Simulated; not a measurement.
## OsSb2: response to strain

Base system: OsSb2 (space group Pnnm, No. 58; a = 5.9546 Å, b = 6.6881 Å, c = 3.2045 Å). Axes: x, y, z lie along a, b, c of the conventional cell.

Strains are applied to the cell and any free atomic positions relax; under biaxial strain the out-of-plane vector relaxes too.

Computed with PBEsol (plane waves to 420 eV, PAW, no SOC).

Notes on the quantities. pressure: mean of the normal stresses, compression positive.

| variant | pressure | shortest interatomic distance | band gap |
|---|---|---|---|
| base | 0.00 GPa | 2.624 Å | 0.33 eV |
| biaxial strain +1.00 %, plane normal [001], relaxed out of plane | -2.37 GPa | 2.648 Å | 0.34 eV |
| uniaxial strain ε_yy = +0.89 % | -1.40 GPa | ? | 0.36 eV |
| uniaxial strain ε_zz = +2.34 % | ? | 2.632 Å | 0.29 eV |

Question: What belongs in the blanks?

Answer: 
- uniaxial strain ε_yy = +0.89 %, shortest interatomic distance: 2.639 Å
- uniaxial strain ε_zz = +2.34 %, pressure: -2.55 GPa

With Os and Sb present, leaving out spin-orbit coupling can change the band edges. Stability against distortions was not tested. The zero or small gap of OsSb2 under uniaxial strain ε_zz = +2.34 % can change with the level of theory.

The program is a first-principles code.
